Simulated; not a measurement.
# Step by step: energy of one form of Sb over another

Subject: the energy of one form of Sb over another. The value is E(A) − E(B), in meV per atom.

A: Sb (diamond, Fd-3m), 2 atoms in the cell; this is a structure built by hand that this text hasn't matched to a measured one.
```yaml
crystal:
  lattice:
    - [0.00000, 3.44367, 3.44367]
    - [3.44367, 0.00000, 3.44367]
    - [3.44367, 3.44367, 0.00000]
  atoms:
    - { symbol: Sb, position: [0.00000, 0.00000, 0.00000] }
    - { symbol: Sb, position: [0.25000, 0.25000, 0.25000] }
```

B: Sb (R-3m), 2 atoms in the cell.
```
CELL_PARAMETERS angstrom
     -2.16171     3.74418     0.00000
     -4.32341     0.00000     0.00000
     -2.16171     1.24806     3.68283
ATOMIC_POSITIONS crystal
  Sb 0.76393 0.76393 0.70821
  Sb 0.23607 0.23607 0.29179
```

The program with PAW potentials; structures come from PBE+D3(BJ) relaxations, nuclei static, no net charge. The program runs with its default PAW set. Other levels take these structures. The lattices are those relaxed with PBE+D3(BJ), so at other levels the solids can be strained, which adds to the spread. The runs are scalar-relativistic, without spin-orbit coupling. No phonons were computed, so the higher form may be unstable once its symmetry is let go.

Total energies of the cells in eV, at zero smearing width. They compare only within one column; the weights balance every element.

```json
[
 {"cell": "A: Sb (diamond)", "atoms": "2", "weight": "+1", "r2SCAN+D4": "-12997.73792", "PBEsol": "-12815.37583"},
 {"cell": "B: Sb (R-3m)", "atoms": "2", "weight": "−1", "r2SCAN+D4": "-12998.57280", "PBEsol": "-12816.17343"}
]
```

r2SCAN+D4: (-12997.73792) − (-12998.57280) = 0.835 eV; dividing by 2 atoms gives 417 meV/atom.

PBEsol: (-12815.37583) − (-12816.17343) = 0.798 eV; dividing by 2 atoms gives 399 meV/atom.

What follows from the r2SCAN+D4 value: Against the thermal energy at 300 K, k_BT = 25.9 meV, the difference of 417.4 meV per atom is 16 k_BT. To turn the order at 1000 K, where k_BT = 86.2 meV, the higher one would need 4.8 k_B per atom more entropy.
